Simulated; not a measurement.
The reference is Ge in the diamond structure (space group Fd-3m, No. 227; a = 5.762 Å).

The other end (x = 1) is Sn in the diamond structure (space group Fd-3m, No. 227): 36.85 Å³/atom, gap zero.

Calculations: plane-wave PAW DFT at the PBE level (unnamed code 420 eV), spin-orbit coupling left out.

It is then changed as follows: a fraction x = 0.5 of the Ge sites is given to Sn, ordered in a cell of 6 atoms (starting symmetry P3m1) and fully relaxed.

Tabulated Pauling electronegativity and covalent radius: Ge 2.01, 1.20 Å; Sn 1.96, 1.39 Å.

Starting cell:

```xyz
6
Lattice="-3.1203 0.0000 -3.1203 3.1203 -3.1203 0.0000 -6.2407 -6.2407 6.2407" Properties=species:S:1:pos:R:3 pbc="T T T"
Sn    -6.2407    -6.2407     3.1203
Sn    -3.1203    -3.1203     3.1203
Ge     0.0000    -3.1203     0.0000
Ge    -4.6805    -4.6805     4.6805
Sn    -1.5602    -4.6805     1.5602
Ge    -1.5602    -1.5602    -1.5602
```

Question: Predict the new mixing energy and deviation of the volume from the linear.

Answer: The mixing energy is +0.08 eV/atom (to 0.01 eV only: unlike meshes or grids); the deviation of the volume from the linear (Vegard-type) interpolation comes out as -0.3 %.

These are small ordered cells, not random alloys; other orderings at the same x differ. No phonon test of stability was made. The final runs are not spin-polarised. A zero or small gap of Ge can be the functional's error rather than a property of the material.
